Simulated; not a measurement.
## A computed series for hypothetical P6_3mc GeSe: pressure series

Base system: GeSe (space group P6_3mc, No. 186; a hypothetical phase, not in the database extracts checked).

```cif
data_Ge2Se2
_chemical_formula_sum 'Ge2 Se2'
_space_group_name_H-M_alt 'P 1'
_space_group_IT_number 1
_cell_length_a 4.71033
_cell_length_b 4.71033
_cell_length_c 5.68483
_cell_angle_alpha 90.000
_cell_angle_beta 90.000
_cell_angle_gamma 120.000
loop_
_space_group_symop_operation_xyz
  'x, y, z'
loop_
_atom_site_label
_atom_site_type_symbol
_atom_site_fract_x
_atom_site_fract_y
_atom_site_fract_z
_atom_site_occupancy
Ge1 Ge 0.66667 0.33333 0.04159 1
Ge2 Ge 0.33333 0.66667 0.54159 1
Se1 Se 0.66667 0.33333 0.58361 1
Se2 Se 0.33333 0.66667 0.08361 1
```

Cell and atoms are relaxed at each pressure.

Level of theory: PBEsol, spin-orbit coupling left out, earlier PAW set.

Computed cases, in order: pressure −2 GPa; pressure −1 GPa; 0 GPa (base); pressure 0.9 GPa; pressure 2.1 GPa; pressure 4.5 GPa; pressure 9 GPa; pressure 15 GPa; pressure 22.5 GPa; pressure 30 GPa.

### Question
Between which two neighbouring cases does the band gap open or close?

### Answer
Between pressure 2.1 GPa (0.25 eV) and pressure 4.5 GPa (zero). The whole series: pressure −2 GPa: 0.86 eV; pressure −1 GPa: 0.70 eV; 0 GPa (base): 0.54 eV; pressure 0.9 GPa: 0.41 eV; pressure 2.1 GPa: 0.25 eV; pressure 4.5 GPa: zero; pressure 9 GPa: zero; pressure 15 GPa: zero; pressure 22.5 GPa: zero; pressure 30 GPa: zero.

A case with no gap was solved on a k-mesh chosen for an insulator, which is coarse for it. Load acts through the strain it causes; cell and atoms are relaxed under it. No phonon test of stability was made. No other phases were tried under pressure. The final runs are not spin-polarised. Along this pressure series the offset along c between the Ge and Se layers shrinks steadily and is gone by 9 GPa; from there on the structure is the centrosymmetric P6_3/mmc form. The zero or small gap of GeSe under pressure 2.1 GPa, GeSe under pressure 4.5 GPa and GeSe under pressure 9 GPa can change with the level of theory.
